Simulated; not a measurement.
Data:

```
CELL_PARAMETERS angstrom
      4.17698     0.00000     0.00000
      2.08849     3.61737     0.00000
      2.08849    -1.20579     3.52302
ATOMIC_POSITIONS crystal
  Cd 0.99525 0.00238 0.00713
  Se 0.50475 0.24762 0.74287
```

No spin polarisation.

Calculations: LDA (plane waves to 420 eV, PAW, no spin-orbit coupling). Γ-centred 10×10×10 mesh, Fermi–Dirac width 0.05 eV.

**Question.** Predict the electron mass, band gap and gap character.

**Answer.** The electron mass is 0.047 mₑ along the strain normal [111], 0.040 mₑ across it (at Γ). The band gap is 0.38 eV and the gap character comes out as direct at Γ.

The cells carry an imposed strain or load. Effective masses come from finite differences of ±0.01 Å⁻¹. No phonon test of stability was made. The cell was made from CdSe in the zinc blende structure (space group F-43m, No. 216) by this change: biaxial strain −1.67 %, plane normal [111], relaxed out of plane.

The program is a quantum-chemistry and plane-wave code.
